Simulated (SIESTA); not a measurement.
## Several settings converged on the (110) slab of V (cut from a parent of space group no. 229; 3 atoms in the cell)

```yaml
crystal:
  lattice:
    - [2.61094, 0.00000, 0.00000]
    - [-3.48125, 2.46162, 0.00000]
    - [0.00000, 0.00000, 18.26360]
  atoms:
    - { symbol: V, position: [0.00000, 0.75000, 0.38328] }
    - { symbol: V, position: [0.00000, 0.25000, 0.50000] }
    - { symbol: V, position: [0.00000, 0.75000, 0.61672] }
```

Base method: SIESTA with GGA PBE, numerical atomic orbitals DZP, PseudoDojo PBE standard norm-conserving potentials (rewritten from UPF to PSML).

Base settings: XC.functional = GGA; XC.authors = PBE; potentials = PseudoDojo PBE standard; PAO.BasisSize = DZP; PAO.EnergyShift = 0.005 Ry; MeshCutoff = 300 Ry; kgrid.MonkhorstPack = 10 10 1; OccupationFunction = MP; OccupationMPOrder = 0; ElectronicTemperature = 100 meV.

**The k-point mesh**

Only quantities that move along the ladder and can be compared are tabulated.

```tsv
kgrid.MonkhorstPack	free energy less the last step's (meV/atom)	largest difference of a force vector from the last step's (eV/Å)
4 4 1	15.79	0.099
6 6 1	10.88	0.030
8 8 1	2.33	0.014
10 10 1	-1.04	0.006
13 13 1	1.52	0.008
56 56 1	0.00	0.000
```

Coarsest kgrid.MonkhorstPack that holds the forces within 0.02 eV/Å of the last step, with all finer ones: 8 8 1; the step before is off by 0.030 eV/Å.

Coarsest kgrid.MonkhorstPack that holds the free energy within 5 meV/atom of the last step, with all finer ones: 8 8 1; the step before is off by 11 meV/atom.

**The depth of the slab**

On a (110) slab of V (cut from a parent of space group no. 229; 1 atoms in the cell), and deeper slabs.

Surface energy = (E_slab − N e_bulk)/2A, with e_bulk from the bulk crystal on its finest mesh (13980 k-points); errors per atom of slab and bulk, whose meshes differ, grow with N. The bulk cell stands at -5.1 GPa at this level, so the slab is strained in the plane.

The mesh stays at the base's, so the ladder's end is converged at best in this setting alone.

Only quantities that move along the ladder and can be compared are tabulated; forces are left out, as grid noise moves with the cell.

| atoms | unrelaxed surface energy (J/m²) |
|---|---|
| 1 | 3.221 |
| 3 | 2.739 |
| 4 | 2.738 |
| 6 | 2.744 |

Smallest size that holds the unrelaxed surface energy within 0.1 J/m² of the last step, with all finer ones: 3; the step before is off by 0.48 J/m².

On the base run: the starting cell has typed, rounded lattice constants, without a prior relaxation at this level. The slab is cut from that crystal, and its faces are unrelaxed. Its lattice was rescaled by up to half a per cent. Spin polarisation is off. Values carry the incompleteness of an atom-centred basis.

Left out of this page: 1 run of the series stopped by limits of time or memory; 1 run of the series failed or unconverged.
